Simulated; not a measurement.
The reference is ZrSe₂ in the CdI2 type structure (space group P-3m1, No. 164; layered, stacked along the Cartesian z axis).

```yaml
crystal:
  lattice:
    - [3.78852, 0.00000, 0.00000]
    - [-1.89426, 3.28095, 0.00000]
    - [0.00000, 0.00000, 6.18210]
  atoms:
    - { symbol: Zr, position: [0.00000, 0.00000, 0.00000] }
    - { symbol: Se, position: [0.33333, 0.66667, 0.25371] }
    - { symbol: Se, position: [0.66667, 0.33333, 0.74629] }
```

Levels (PAW): r2SCAN+rVV10 (500 eV, scalar-relativistic without spin-orbit coupling); HSE06+SOC (420 eV, with spin-orbit coupling).

The geometry is relaxed with r2SCAN+rVV10.

- r2SCAN+rVV10 lowest conduction level above the VBM at special points: L 0.59 eV; M 0.79 eV; A 1.31 eV; Γ 1.34 eV

Problem. Predict the lowest conduction level above the VBM at special points and valence-band top at Γ from HSE06+SOC.

Solution. The lowest conduction level above the VBM at special points becomes L 0.80 eV; M 1.00 eV; A 1.59 eV; Γ 1.62 eV (r2SCAN+rVV10: L 0.59 eV; M 0.79 eV; A 1.31 eV; Γ 1.34 eV); the valence-band top at Γ (three highest Kramers pairs, from the VBM) is 0.00, -0.03, -0.55 eV.

Single points use the geometry relaxed with r2SCAN+rVV10. The hybrid gap comes from the SCF mesh plus the semilocal run's edge points and a few special points and is an upper bound. The spin-orbit shifts are approximate. The levels and masses belong to the bands next to the band gap. Whether these cells are dynamically stable was not tested.
